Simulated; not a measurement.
These are PBE (plane waves to 420 eV, PAW) values and carry that method's errors.

Host crystal: hexagonal WC, a metal or without a clear band gap (PBE).

Plane-averaged electrostatic potential energy along the normal, in eV from the Fermi level, for H on the 1x1 (0001) surface of hexagonal WC (cut with top plane W), one in a 2x2 cell, started at the site 'hollow W-W-W':

```json
[
 {"z (Å)": "5.54", "V (eV)": "4.89"},
 {"z (Å)": "5.83", "V (eV)": "4.88"},
 {"z (Å)": "6.12", "V (eV)": "4.88"},
 {"z (Å)": "6.42", "V (eV)": "4.87"},
 {"z (Å)": "6.71", "V (eV)": "4.85"},
 {"z (Å)": "7.00", "V (eV)": "4.80"},
 {"z (Å)": "7.29", "V (eV)": "4.72"},
 {"z (Å)": "7.58", "V (eV)": "4.53"},
 {"z (Å)": "7.88", "V (eV)": "4.17"},
 {"z (Å)": "8.17", "V (eV)": "3.43"},
 {"z (Å)": "8.46", "V (eV)": "1.96"},
 {"z (Å)": "8.75", "V (eV)": "-0.93"},
 {"z (Å)": "9.04", "V (eV)": "-6.99"},
 {"z (Å)": "9.33", "V (eV)": "-14.80"},
 {"z (Å)": "9.62", "V (eV)": "-20.09"},
 {"z (Å)": "9.92", "V (eV)": "-20.33"},
 {"z (Å)": "10.21", "V (eV)": "-15.71"},
 {"z (Å)": "10.50", "V (eV)": "-9.55"},
 {"z (Å)": "10.79", "V (eV)": "-8.31"},
 {"z (Å)": "11.08", "V (eV)": "-10.03"},
 {"z (Å)": "11.38", "V (eV)": "-8.59"},
 {"z (Å)": "11.67", "V (eV)": "-6.95"},
 {"z (Å)": "11.96", "V (eV)": "-11.63"},
 {"z (Å)": "12.25", "V (eV)": "-18.27"},
 {"z (Å)": "12.54", "V (eV)": "-21.47"},
 {"z (Å)": "12.83", "V (eV)": "-19.41"},
 {"z (Å)": "13.12", "V (eV)": "-13.21"},
 {"z (Å)": "13.42", "V (eV)": "-7.45"},
 {"z (Å)": "13.71", "V (eV)": "-8.00"},
 {"z (Å)": "14.00", "V (eV)": "-9.81"},
 {"z (Å)": "14.29", "V (eV)": "-8.11"},
 {"z (Å)": "14.58", "V (eV)": "-7.55"},
 {"z (Å)": "14.88", "V (eV)": "-13.27"},
 {"z (Å)": "15.17", "V (eV)": "-19.45"},
 {"z (Å)": "15.46", "V (eV)": "-21.50"},
 {"z (Å)": "15.75", "V (eV)": "-18.29"},
 {"z (Å)": "16.04", "V (eV)": "-11.66"},
 {"z (Å)": "16.33", "V (eV)": "-7.02"},
 {"z (Å)": "16.62", "V (eV)": "-8.68"},
 {"z (Å)": "16.92", "V (eV)": "-10.15"},
 {"z (Å)": "17.21", "V (eV)": "-8.46"},
 {"z (Å)": "17.50", "V (eV)": "-9.72"},
 {"z (Å)": "17.79", "V (eV)": "-15.92"},
 {"z (Å)": "18.08", "V (eV)": "-20.60"},
 {"z (Å)": "18.38", "V (eV)": "-20.43"},
 {"z (Å)": "18.67", "V (eV)": "-15.26"},
 {"z (Å)": "18.96", "V (eV)": "-7.86"},
 {"z (Å)": "19.25", "V (eV)": "-2.08"},
 {"z (Å)": "19.54", "V (eV)": "1.30"},
 {"z (Å)": "19.83", "V (eV)": "2.99"},
 {"z (Å)": "20.12", "V (eV)": "3.80"},
 {"z (Å)": "20.42", "V (eV)": "4.19"},
 {"z (Å)": "20.71", "V (eV)": "4.38"},
 {"z (Å)": "21.00", "V (eV)": "4.47"},
 {"z (Å)": "21.29", "V (eV)": "4.51"},
 {"z (Å)": "21.58", "V (eV)": "4.53"},
 {"z (Å)": "21.88", "V (eV)": "4.54"},
 {"z (Å)": "22.17", "V (eV)": "4.55"},
 {"z (Å)": "22.46", "V (eV)": "4.55"},
 {"z (Å)": "22.75", "V (eV)": "4.55"},
 {"z (Å)": "23.04", "V (eV)": "4.55"},
 {"z (Å)": "23.33", "V (eV)": "4.55"},
 {"z (Å)": "23.62", "V (eV)": "4.55"}
]
```

Set-up: 29 atoms, 8.4 Å thick at the start under the adsorbate (thin: gaps and levels are the slab's own); mesh 6x6x1; 0.1 eV smearing; dipole correction on; 12 atoms held, the rest relaxed; held to the start's symmetry, so lower structures may exist; no spin, no spin-orbit, no U, no dispersion correction. At the end it is bonded to 3 W. In PBE it is, or lies within 0.03 eV of, the lowest of the starts that converged.

Question: The surface cell has an area of 29.58 Å². What dipole along the normal does the step between the two vacuum levels imply?

Answer: the top vacuum level lies 0.33 eV below the bottom one; p = −ε₀ A ΔV (ε₀ = 0.005526 e/(V·Å)) gives 0.05 e·Å a cell.
